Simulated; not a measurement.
Worked example: self-consistent single point of ZnAl2O4 (Fd-3m, 14 atoms in the cell) in the unnamed code.

Method: PBE+U, PAW files (plane waves; the unnamed code).

```yaml
crystal:
  lattice:
    - [0.00000, 3.97826, 3.97826]
    - [3.97826, 0.00000, 3.97826]
    - [3.97826, 3.97826, 0.00000]
  atoms:
    - { symbol: Al, position: [0.62500, 0.12500, 0.62500] }
    - { symbol: Al, position: [0.12500, 0.62500, 0.62500] }
    - { symbol: Al, position: [0.62500, 0.62500, 0.12500] }
    - { symbol: Al, position: [0.62500, 0.62500, 0.62500] }
    - { symbol: Zn, position: [0.00000, 0.00000, 0.00000] }
    - { symbol: Zn, position: [0.25000, 0.25000, 0.25000] }
    - { symbol: O, position: [0.38900, 0.83300, 0.38900] }
    - { symbol: O, position: [0.41700, 0.86100, 0.86100] }
    - { symbol: O, position: [0.38900, 0.38900, 0.83300] }
    - { symbol: O, position: [0.86100, 0.41700, 0.86100] }
    - { symbol: O, position: [0.38900, 0.38900, 0.38900] }
    - { symbol: O, position: [0.86100, 0.86100, 0.86100] }
    - { symbol: O, position: [0.83300, 0.38900, 0.38900] }
    - { symbol: O, position: [0.86100, 0.86100, 0.41700] }
```

Reference input (self-consistent single point, DFT, PBE, plane waves, PAW files): kpoints.mp_grid.grid = 7 7 7; hamiltonian.xc = pbe; hamiltonian.pseudopotentials = {kind: paw} (the program's default PAW files); scf.occupations.method = gaussian; scf.occupations.width = 0.02 eV. This run's input differs from it in these lines:

Unnamed-code input:
```diff
@@ -28,2 +28,6 @@
     kind: paw
+  hubbard:
+    sites:
+      - { species: Zn, l: d, u_eff: 7.0 }
+    projectors: ortho-atomic
 scf:
```

Output (repeated stretches shortened):

```
SCF iter   1: F=—  HF=-13348.694596 eV  |F-HF|=—  |Δ(HF+E_count)|=         —  Δρ=1.35e-1  dr2=1.66e1  ethr=3.10e-3  ⟨swp⟩=7.2  Hψ=5036  notcnv=0  defer=20
all-band conjugate gradients solve this SCF's bands
preconditioner: auto → Resta (q_TF=auto, 2.550 Å⁻¹)
SCF iter   2: F=—  HF=-13343.971358 eV  |F-HF|=—  |Δ(HF+E_count)|=    4.72e0  Δρ=3.96e-2  dr2=1.34e0  ethr=3.10e-3  ⟨swp⟩=3.0  Hψ=2377  notcnv=0  defer=158
   [... lines left out ...]
SCF iter   6: F=—  HF=-13343.563089 eV  |F-HF|=—  |Δ(HF+E_count)|=   1.47e-3  Δρ=6.63e-4  dr2=3.25e-4  ethr=6.13e-6  ⟨swp⟩=2.0  Hψ=1756  notcnv=0  defer=162
SCF iter   7: F=—  HF=-13343.563310 eV  |F-HF|=—  |Δ(HF+E_count)|=   2.20e-4  Δρ=1.34e-4  dr2=1.97e-5  ethr=3.86e-7  ⟨swp⟩=2.5  Hψ=1791  notcnv=0  defer=162
SCF iter   8: F=—  HF=-13343.563330 eV  |F-HF|=—  |Δ(HF+E_count)|=   2.08e-5  Δρ=2.15e-5  dr2=4.79e-7  ethr=2.35e-8  ⟨swp⟩=2.0  Hψ=1646  notcnv=0  defer=162
SCF iter   9: F=-13343.563331 eV  HF=-13343.563331 eV  |F-HF|=4.32e-9  |Δ(HF+E_count)|=   5.46e-7  Δρ=3.05e-6  dr2=9.48e-9  ethr=1.19e-10  ⟨swp⟩=14.8  Hψ=7208  notcnv=0
SCF 1 converged in 9 iterations: F = -13343.563331 eV  dr2 = 9.48e-9
Free energy (F): -13343.563331 eV
Internal energy: -13343.563331 eV  (E = F + TS)
E sigma→0 (E₀):  -13343.563331 eV
Fermi energy:    10.307488 eV
--- Forces (eV/Å), atoms counted from 1 ---
  atom   1  Al     0.00000000    -0.00000000     0.00000000
  atom   2  Al     0.00000000    -0.00000000    -0.00000000
  atom   3  Al     0.00000000    -0.00000000    -0.00000000
  atom   4  Al     0.00000000     0.00000000    -0.00000000
  atom   5  Zn    -0.00000000     0.00000000     0.00000000
  atom   6  Zn     0.00000000    -0.00000000     0.00000000
  atom   7  O      0.07888876    -0.07888876     0.07888876
  atom   8  O      0.07888876    -0.07888876    -0.07888876
  atom   9  O      0.07888876     0.07888876    -0.07888876
   [... lines left out ...]
--- Stress (GPa, compression-positive) ---
       18.539768      -0.000000      -0.000000
        0.000000      18.539768       0.000000
       -0.000000      -0.000000      18.539768
  P = ⅓ Tr σ = 18.5398 GPa (185.398 kbar)
  The stress holds the Pulay correction. Without it, at fixed plane waves, as pw.x and ABINIT print it: P = 18.0368 GPa
Occupation matrices written to occupation_matrices
```

The run converged in 9 iterations. Against the reference run the pressure goes from 18.06 to 18.54 GPa, the largest force goes from 0.204 to 0.137 eV/Å and the gap on the mesh goes from 4.447 to 4.705 eV.

The starting cell has typed, rounded lattice constants, without a prior relaxation at this level. Its lattice was rescaled by a random factor within 2.5 % of one. Spin polarisation is off. The U value is a test value. With a pressure of about 19 GPa the cell is away from its equilibrium volume at this level. The unnamed code's pressure includes its estimate of the finite-basis (Pulay) stress. Without the estimate this run gives 18.04 GPa.
